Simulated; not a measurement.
**Amorphous silicon (Si64)**

The cell was made by melting and quenching with the CHGNet potential and then relaxed with DFT. The hot cell started wider than the set density and was brought back towards it in steps. It is the lowest in DFT energy of 2 quenches. It is a model cell: composition and starting density were chosen by hand, and all elements were melted together. No dispersion term was used. It was annealed in between by ab initio MD, 161 steps of 2.0 fs from 1045 K.

Computed with PBE, scalar-relativistic without spin-orbit coupling (plane waves to 420 eV, PAW). Geometry, pressure, stress and energy are those of the PBE run. Its sampling: a 2×2×2 Γ-centred mesh; Fermi-Dirac width 0.05 eV; no spin polarisation. The levels at the Fermi energy are partly filled. A closed spacing in one fast-quenched cell at PBE doesn't show the material to be a metal.

```yaml
number_of_atoms_in_the_cell: 64
Density (held, not predicted): 2.28 g/cm³
volume_per_atom: 20.42 Å^3
Pressure on a 2×2×2 Γ-centred mesh: -1.71 GPa
Largest force and stress component on that mesh (the relaxation ran on one k-point at (1/4, 1/4, 1/4)): 0.28 eV/Å and 1.8 GPa
Energy relative to silicon (lowest mix at this level among the phases computed, not always the ambient ones): 0.325 eV/atom
Gap on a 2×2×2 Γ-centred mesh (PBE): within the smearing (under twice its width)
```

Neighbours within Si-Si 2.72 Å count as bonded.

```
Quantity                                                Result
-----------------------  -------------------------------------
Mean coordination of Si   4.09 (2 with 3, 54 with 4, 8 with 5)
Mean Si-Si bond          2.425 Å (spread 0.070 Å, 131 counted)
Bond angle at Si                     mean 107.9°, spread 18.5°
```

Its density started from a set value of 2.28 g/cm³. Cooling (nominally 58 K/ps over its main leg) ran many orders faster than in experiment, which tends to leave more defects and strain. One small periodic cell is one sample of the glass; other quenches scatter about these values. The volume was held where the preparation left it and the shape relaxed, at a PBE pressure of -1.7 GPa (tension). Stress components on the final sampling reach 1.8 GPa. On a 2×2×2 Γ-centred mesh force components of up to 0.28 eV/Å stay, since the relaxation ran on one k-point at (1/4, 1/4, 1/4).
